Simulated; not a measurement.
Subject: the energy of the reaction as written. Reaction: 6 cell B → cell A. A negative value means that the right-hand side lies lower.

Cell A: a slab of composition Zn6O6 built on ZnO (wurtzite, P6₃mc) (0001), but made of six nearly flat layers stacked as in hexagonal BN (Zn over O), not of buckled wurtzite layers, 12 atoms, hexagonal cell of 3.26 Å (9.2 Å²), symmetry P-3m1, 12.4 Å thick under 16 Å of vacuum, in-plane vectors held at the crystal's; planes from bottom to top: ZnO × 6; spin state with PBE: run without spin, k-point mesh 16×16×1.
```yaml
crystal:
  lattice:
    - [3.25532, 0.00000, 0.00000]
    - [-1.62766, 2.81919, 0.00000]
    - [0.00000, 0.00000, 27.97047]
  atoms:
    - { symbol: Zn, position: [0.33333, 0.66667, 0.28057] }
    - { symbol: O, position: [0.66667, 0.33333, 0.27845] }
    - { symbol: O, position: [0.33333, 0.66667, 0.36785] }
    - { symbol: Zn, position: [0.66667, 0.33333, 0.36751] }
    - { symbol: Zn, position: [0.33333, 0.66667, 0.45603] }
    - { symbol: O, position: [0.66667, 0.33333, 0.45590] }
    - { symbol: O, position: [0.33333, 0.66667, 0.54410] }
    - { symbol: Zn, position: [0.66667, 0.33333, 0.54397] }
    - { symbol: Zn, position: [0.33333, 0.66667, 0.63249] }
    - { symbol: O, position: [0.66667, 0.33333, 0.63215] }
    - { symbol: O, position: [0.33333, 0.66667, 0.72155] }
    - { symbol: Zn, position: [0.66667, 0.33333, 0.71943] }
```

Cell B: a sheet of composition ZnO built on ZnO (wurtzite, P6₃mc) (0001), with 1 atoms on that crystal's sites, 2 atoms, hexagonal cell of 3.26 Å (9.2 Å²), symmetry P-6m2, 0.0 Å thick under 16 Å of vacuum, in-plane vectors held at the crystal's; planes from bottom to top: ZnO, all atoms in one plane; spin state with PBE: run without spin, k-point mesh 16×16×1.
```
ZnO
1.0
    3.25532     0.00000     0.00000
   -1.62766     2.81919     0.00000
    0.00000     0.00000    16.00000
Zn O
1 1
Direct
  0.33333   0.66667   0.50000
  0.66667   0.33333   0.50000
```

All numbers come from an electronic-structure code, plane waves with PAW, its PAW set soft_1, cutoff 420 eV, 500 eV for r2SCAN. The structures are at rest with PBE+D3(BJ), within the held lattices; other levels are single points on them. Neutral cells; Fermi-Dirac smearing of at most 0.10 eV in the solids, energies taken to zero width. The lattices are those relaxed with PBE+D3(BJ) or held as stated, so at other levels the solids can be strained, which adds to the spread. A dispersion term (D3(BJ), or D4 for r2SCAN) was computed beside these levels and is taken off wherever the name lacks it. Static lattices, no vibrational contributions. No structure search was made; lower ones may exist. No correction for cell size. Cell A has symmetry P-3m1 and got no random move, so less symmetric positions, which may lie lower, weren't tried. Cell B has symmetry P-6m2 and got no random move, so less symmetric positions, which may lie lower, weren't tried.

Question: What is the computed value (r2SCAN+D4)?

Answer: -2.91 eV, for 6 cell B → cell A.

Question: How does the value move with the functional?

Answer: 
| Method | value (eV) | less r2SCAN+D4 |
|---|---|---|
| PBE | -0.90 | 2.01 |
| PBE+D3(BJ) | -2.35 | 0.56 |
| r2SCAN | -2.28 | 0.63 |

The levels span 2.01 eV, from r2SCAN+D4 (-2.91) to PBE (-0.90).
